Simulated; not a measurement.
Functionals compared on the clean, unreconstructed (111) surface of fcc Ag in a 2x2 cell, in the program (plane waves, PAW). The structure was relaxed with PBE; the other rows are single points on it. Cutoff 420 eV (500 eV for r2SCAN).

Model: 16-atom slab, 7.1 Å thick at the start (thin: gaps and levels are the slab's own), 6x6x1 mesh, Fermi-Dirac 0.1 eV, dipole correction, 8 atoms held, the rest relaxed; symmetry of the start imposed; no spin, no spin-orbit, no U. These notes are the PBE run's.

| functional | work function of the top face (eV) | rough cost of the single point |
|---|---|---|
| PBE | 4.44 | – |
| RPBE | 4.24 | roughly 70 core-seconds |
| r2SCAN | [?] | very roughly 110 core-seconds |

### Question
Fill in the missing entries.

### Answer

- r2SCAN, work function of the top face (eV): 4.41

The program is a first-principles code.
